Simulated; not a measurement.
```yaml
crystal:
  lattice:
    - [4.02460, 0.00000, 0.00000]
    - [0.00000, 4.02460, 0.00000]
    - [0.00000, 0.00000, 36.04238]
  atoms:
    - { symbol: Sr, position: [0.00000, 0.00000, 0.00339] }
    - { symbol: O, position: [0.50000, 0.50000, 0.00157] }
    - { symbol: Ti, position: [0.50000, 0.50000, 0.05545] }
    - { symbol: O, position: [0.50000, 0.00000, 0.05537] }
    - { symbol: O, position: [0.00000, 0.50000, 0.05537] }
    - { symbol: Sr, position: [0.00000, 0.00000, 0.11006] }
    - { symbol: O, position: [0.50000, 0.50000, 0.10932] }
    - { symbol: Ti, position: [0.50000, 0.50000, 0.16347] }
    - { symbol: O, position: [0.50000, 0.00000, 0.16320] }
    - { symbol: O, position: [0.00000, 0.50000, 0.16320] }
    - { symbol: Sr, position: [0.00000, 0.00000, 0.21766] }
    - { symbol: O, position: [0.50000, 0.50000, 0.21713] }
    - { symbol: Ti, position: [0.50000, 0.50000, 0.27126] }
    - { symbol: O, position: [0.50000, 0.00000, 0.27099] }
    - { symbol: O, position: [0.00000, 0.50000, 0.27099] }
    - { symbol: Sr, position: [0.00000, 0.00000, 0.32573] }
    - { symbol: O, position: [0.50000, 0.50000, 0.32494] }
    - { symbol: Ti, position: [0.50000, 0.50000, 0.37879] }
    - { symbol: O, position: [0.50000, 0.00000, 0.37865] }
    - { symbol: O, position: [0.00000, 0.50000, 0.37865] }
    - { symbol: Sr, position: [0.00000, 0.00000, 0.43474] }
    - { symbol: O, position: [0.50000, 0.50000, 0.43282] }
    - { symbol: Ti, position: [0.50000, 0.50000, 0.48535] }
    - { symbol: O, position: [0.50000, 0.00000, 0.48515] }
    - { symbol: O, position: [0.00000, 0.50000, 0.48515] }
    - { symbol: K, position: [0.00000, 0.00000, 0.54002] }
    - { symbol: O, position: [0.50000, 0.50000, 0.54517] }
    - { symbol: Nb, position: [0.50000, 0.50000, 0.59637] }
    - { symbol: O, position: [0.50000, 0.00000, 0.60158] }
    - { symbol: O, position: [0.00000, 0.50000, 0.60158] }
    - { symbol: K, position: [0.00000, 0.00000, 0.65597] }
    - { symbol: O, position: [0.50000, 0.50000, 0.66061] }
    - { symbol: Nb, position: [0.50000, 0.50000, 0.71177] }
    - { symbol: O, position: [0.50000, 0.00000, 0.71697] }
    - { symbol: O, position: [0.00000, 0.50000, 0.71697] }
    - { symbol: K, position: [0.00000, 0.00000, 0.77136] }
    - { symbol: O, position: [0.50000, 0.50000, 0.77608] }
    - { symbol: Nb, position: [0.50000, 0.50000, 0.82729] }
    - { symbol: O, position: [0.50000, 0.00000, 0.83241] }
    - { symbol: O, position: [0.00000, 0.50000, 0.83241] }
    - { symbol: K, position: [0.00000, 0.00000, 0.88594] }
    - { symbol: O, position: [0.50000, 0.50000, 0.89150] }
    - { symbol: Nb, position: [0.50000, 0.50000, 0.94335] }
    - { symbol: O, position: [0.50000, 0.00000, 0.94859] }
    - { symbol: O, position: [0.00000, 0.50000, 0.94859] }
```

These are PBE (plane waves to 420 eV, PAW) values and carry that method's errors. No spin–orbit coupling; the runs are not spin-polarised. Its k-point mesh 9×9×1, Fermi–Dirac width 0.05 eV.

This cell holds two materials in layers. Name them, and give its main results.

A (001) superlattice of 5 unit cells of SrTiO3 and 4 of KNbO3 (both in the cubic perovskite type), in-plane lattice that of KTaO3; the cell holds Sr5O27Ti5K4Nb4 (KNbO3 held in this type, which need not be the stable form; untilted, as the cell's symmetry holds it, where a distortion can lie lower; ending in P4mm, with Nb off-centre along the normal; the mean c/a of 1.00 averages SrTiO3 cells that are shorter than wide and KNbO3 cells that are longer, so neither layer is cubic).
| Item | Value |
|---|---|
| strain of bulk SrTiO3 held on this lattice, in plane and along the normal | +2.24 %, then -1.30 % |
| band offsets | not given, since the middle of a layer isn't like its bulk (the averaged potential bends, or planes rumple or pair) |
